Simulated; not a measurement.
ZnTe (zinc blende), cut as (110) film, 2 layers, bare; geometry relaxed with PBE. The relaxation kept the symmetry of its start, so a lower minimum of less symmetry isn't excluded. The in-plane lattice is held at the bulk value. The smallest surface cell admits no reconstruction. With PBE run with an electronic-structure code the gap on the k-mesh of the run is 2.33 eV. k-points: Γ-centred 4×6×1 mesh; occupations: Fermi-Dirac, 0.020 eV; spin polarisation not allowed. Spin-orbit coupling is left out.

Problem. What gap does HSE06 run with an electronic-structure code give on the same geometry and mesh?

Solution. 3.20 eV, wider by 0.87 eV.
